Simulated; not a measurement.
The parent structure is NbN in the rock salt structure (space group Fm-3m, No. 225; a = 4.4213 Å).

(Cell as relaxed with PBE.)

Levels (PAW): PBE (420 eV, no SOC); r2SCAN (500 eV, no SOC).

Each level relaxes its own structure.

| base | PBE | r2SCAN |
|---|---|---|
| volume per atom | 10.80 Å³ | 10.73 Å³ |
| lattice parameter a | 4.421 Å | 4.411 Å |
| band gap | zero | zero |

Now apply this change: cell and atoms relaxed at a pressure of 45 GPa.

```tsv
quantity	PBE	r2SCAN
shortest interatomic distance	2.128 Å	2.126 Å
band gap	zero	zero
```

The two agree on the band gap. Neither level is exact; r2SCAN is the comparison here, not a measurement.

Load acts through the strain it causes; cell and atoms are relaxed under it. Whether these cells are dynamically stable was not tested. Competing high-pressure phases were not computed. All final runs are without spin polarisation.
